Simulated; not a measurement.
Start of a relaxation of (SrZrO3)4/(KTaO3)4 cubic perovskite (001) superlattice on SrZrO3 (SrZrO3 held in this type, which need not be the stable form; untilted, as the cell's symmetry holds it, where a distortion can lie lower):

```xyz
40
Lattice="4.1721 0.0000 0.0000 0.0000 4.1721 0.0000 0.0000 0.0000 32.4241" Properties=species:S:1:pos:R:3 pbc="T T T"
Sr     0.0000     0.0000     0.0000
O      2.0860     2.0860     0.0000
Zr     2.0860     2.0860     2.0860
O      2.0860     0.0000     2.0860
O      0.0000     2.0860     2.0860
Sr     0.0000     0.0000     4.1721
O      2.0860     2.0860     4.1721
Zr     2.0860     2.0860     6.2581
O      2.0860     0.0000     6.2581
O      0.0000     2.0860     6.2581
Sr     0.0000     0.0000     8.3441
O      2.0860     2.0860     8.3441
Zr     2.0860     2.0860    10.4302
O      2.0860     0.0000    10.4302
O      0.0000     2.0860    10.4302
Sr     0.0000     0.0000    12.5162
O      2.0860     2.0860    12.5162
Zr     2.0860     2.0860    14.6023
O      2.0860     0.0000    14.6023
O      0.0000     2.0860    14.6023
K      0.0000     0.0000    16.6288
O      2.0860     2.0860    16.6288
Ta     2.0860     2.0860    18.5957
O      2.0860     0.0000    18.5957
O      0.0000     2.0860    18.5957
K      0.0000     0.0000    20.5627
O      2.0860     2.0860    20.5627
Ta     2.0860     2.0860    22.5297
O      2.0860     0.0000    22.5297
O      0.0000     2.0860    22.5297
K      0.0000     0.0000    24.4967
O      2.0860     2.0860    24.4967
Ta     2.0860     2.0860    26.4636
O      2.0860     0.0000    26.4636
O      0.0000     2.0860    26.4636
K      0.0000     0.0000    28.4306
O      2.0860     2.0860    28.4306
Ta     2.0860     2.0860    30.3976
O      2.0860     0.0000    30.3976
O      0.0000     2.0860    30.3976
```

All values below come from PBE (plane waves to 420 eV, PAW). No spin–orbit coupling; the runs are not spin-polarised. Its k-point mesh 9×9×1, Fermi–Dirac width 0.05 eV.

Held fixed: cell quantities a, b, angles; free forces relaxed under 0.02 eV/Å.

Q: What does it relax into, and how much energy is released?

A: The energy falls by 1.540 eV, and the end has space group P4mm, which the start had and the run cannot lower.

```xyz
40
Lattice="4.1721 0.0000 0.0000 0.0000 4.1721 0.0000 0.0000 0.0000 32.7859" Properties=species:S:1:pos:R:3 pbc="T T T"
Sr     0.0000     0.0000     0.1487
O      2.0860     2.0860    -0.0758
Zr     2.0860     2.0860     2.1407
O      2.0860     0.0000     1.9198
O      0.0000     2.0860     1.9198
Sr     0.0000     0.0000     4.4433
O      2.0860     2.0860     4.1472
Zr     2.0860     2.0860     6.3517
O      2.0860     0.0000     6.1487
O      0.0000     2.0860     6.1487
Sr     0.0000     0.0000     8.6755
O      2.0860     2.0860     8.3675
Zr     2.0860     2.0860    10.5705
O      2.0860     0.0000    10.3697
O      0.0000     2.0860    10.3697
Sr     0.0000     0.0000    12.8944
O      2.0860     2.0860    12.5888
Zr     2.0860     2.0860    14.7623
O      2.0860     0.0000    14.5422
O      0.0000     2.0860    14.5422
K      0.0000     0.0000    16.8599
O      2.0860     2.0860    16.8663
Ta     2.0860     2.0860    18.8104
O      2.0860     0.0000    18.8414
O      0.0000     2.0860    18.8414
K      0.0000     0.0000    20.8229
O      2.0860     2.0860    20.8441
Ta     2.0860     2.0860    22.7970
O      2.0860     0.0000    22.8279
O      0.0000     2.0860    22.8279
K      0.0000     0.0000    24.7936
O      2.0860     2.0860    24.8237
Ta     2.0860     2.0860    26.7801
O      2.0860     0.0000    26.8095
O      0.0000     2.0860    26.8095
K      0.0000     0.0000    28.7498
O      2.0860     2.0860    28.8026
Ta     2.0860     2.0860    30.7870
O      2.0860     0.0000    30.8441
O      0.0000     2.0860    30.8441
```
